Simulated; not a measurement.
zinc blende CdTe, (110) cell, on its own PBE lattice.

```yaml
crystal:
  lattice:
    - [4.67978, 0.00000, 0.00000]
    - [0.00000, 6.61629, 0.00000]
    - [0.00000, 0.00000, 4.67978]
  atoms:
    - { symbol: Cd, position: [0.00000, 0.00000, 0.00000] }
    - { symbol: Te, position: [0.50000, 0.25000, 0.00000] }
    - { symbol: Cd, position: [0.50000, 0.50000, 0.50000] }
    - { symbol: Te, position: [0.00000, 0.75000, 0.50000] }
```

Values marked by level come from PBE (plane waves to 420 eV, PAW); r2SCAN (plane waves to 500 eV, PAW); PBE with spin-orbit coupling (plane waves to 420 eV, PAW); HSE06 (plane waves to 420 eV, PAW); HSE06 with spin-orbit coupling (plane waves to 420 eV, PAW). Geometries and values that name no level are of the first. Values not marked SOC have no spin–orbit coupling. Its k-point mesh 7×5×7, Fermi–Dirac width 0.01 eV. HSE06 ran on meshes of its own (4×3×4); its edges and gaps are taken over the mesh and over extra points off it, mostly where PBE has its edges.

All levels ran on one geometry.

```
level       mesh    gap (eV)  valence edge over the mean potential (eV)  conduction edge (eV)
---------  -----  ----------  -----------------------------------------  --------------------
PBE        7×5×7        0.59                                      -0.18                  0.41
r2SCAN     7×5×7        1.08                                      -0.43                  0.65
HSE06      4×3×4  (withheld)                                 (withheld)            (withheld)
PBE+SOC    7×5×7        0.32                                       0.09                  0.42
HSE06+SOC  4×3×4  (withheld)                                 (withheld)            (withheld)
```

Task: Fill in the missing entries.

Result: 
- HSE06, gap (eV): 1.42
- HSE06, valence edge over the mean potential (eV): -0.65
- HSE06, conduction edge (eV): 0.77
- HSE06+SOC, gap (eV): 1.12
- HSE06+SOC, valence edge over the mean potential (eV): -0.35
- HSE06+SOC, conduction edge (eV): 0.77

Task: How far does the split-off band lie under the valence top at Γ?

Result: 0.85 eV (PBE+SOC), 0.94 eV (HSE06+SOC).
